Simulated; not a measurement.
A structure of (SrTiO3)4/(SrHfO3)4 cubic perovskite (001) superlattice on SrHfO3 +1.0% (SrHfO3 held in this type, which need not be the stable form; untilted and non-polar, as the cell's symmetry holds it, where a distortion can lie lower) off equilibrium:

```
CELL_PARAMETERS angstrom
      4.19188     0.00000     0.00000
      0.00000     4.19188     0.00000
      0.00000     0.00000    31.60719
ATOMIC_POSITIONS crystal
  Sr 0.00000 0.00000 0.00000
  O  0.50000 0.50000 0.00000
  Ti 0.50000 0.50000 0.05980
  O  0.50000 0.00000 0.05980
  O  0.00000 0.50000 0.05980
  Sr 0.00000 0.00000 0.11961
  O  0.50000 0.50000 0.11961
  Ti 0.50000 0.50000 0.17941
  O  0.50000 0.00000 0.17941
  O  0.00000 0.50000 0.17941
  Sr 0.00000 0.00000 0.23922
  O  0.50000 0.50000 0.23922
  Ti 0.50000 0.50000 0.29902
  O  0.50000 0.00000 0.29902
  O  0.00000 0.50000 0.29902
  Sr 0.00000 0.00000 0.35882
  O  0.50000 0.50000 0.35882
  Ti 0.50000 0.50000 0.41863
  O  0.50000 0.00000 0.41863
  O  0.00000 0.50000 0.41863
  Sr 0.00000 0.00000 0.47843
  O  0.50000 0.50000 0.47843
  Hf 0.50000 0.50000 0.54363
  O  0.50000 0.00000 0.54363
  O  0.00000 0.50000 0.54363
  Sr 0.00000 0.00000 0.60882
  O  0.50000 0.50000 0.60882
  Hf 0.50000 0.50000 0.67402
  O  0.50000 0.00000 0.67402
  O  0.00000 0.50000 0.67402
  Sr 0.00000 0.00000 0.73922
  O  0.50000 0.50000 0.73922
  Hf 0.50000 0.50000 0.80441
  O  0.50000 0.00000 0.80441
  O  0.00000 0.50000 0.80441
  Sr 0.00000 0.00000 0.86961
  O  0.50000 0.50000 0.86961
  Hf 0.50000 0.50000 0.93480
  O  0.50000 0.00000 0.93480
  O  0.00000 0.50000 0.93480
```

Level of theory: PBE (plane waves to 420 eV, PAW). Spin–orbit coupling is left out; the runs are not spin-polarised. Its k-point mesh 6×6×1, Fermi–Dirac width 0.01 eV.

Question: What forces act on the atoms (eV/Å, in the order given), and what is the pressure?

Answer: 
```csv
atom,Fx,Fy,Fz
Sr1,0.000,0.000,0.223
O2,0.000,0.000,-0.027
Ti3,0.000,0.000,-0.235
O4,0.000,0.000,-0.026
O5,0.000,0.000,-0.026
Sr6,0.000,0.000,0.025
O7,0.000,0.000,0.032
Ti8,0.000,0.000,-0.002
O9,0.000,0.000,-0.002
O10,0.000,0.000,-0.002
Sr11,0.000,0.000,0.000
O12,0.000,0.000,0.000
Ti13,0.000,0.000,0.002
O14,0.000,0.000,0.002
O15,0.000,0.000,0.002
Sr16,0.000,0.000,-0.025
O17,0.000,0.000,-0.032
Ti18,0.000,0.000,0.235
O19,0.000,0.000,0.026
O20,0.000,0.000,0.026
Sr21,0.000,0.000,-0.223
O22,0.000,0.000,0.027
Hf23,0.000,0.000,0.192
O24,0.000,0.000,0.019
O25,0.000,0.000,0.019
Sr26,0.000,0.000,-0.023
O27,0.000,0.000,-0.040
Hf28,0.000,0.000,0.002
O29,0.000,0.000,0.001
O30,0.000,0.000,0.001
Sr31,0.000,0.000,0.000
O32,0.000,0.000,0.000
Hf33,0.000,0.000,-0.002
O34,0.000,0.000,-0.001
O35,0.000,0.000,-0.001
Sr36,0.000,0.000,0.023
O37,0.000,0.000,0.040
Hf38,0.000,0.000,-0.192
O39,0.000,0.000,-0.019
O40,0.000,0.000,-0.019
```

Pressure: -5.67 GPa.
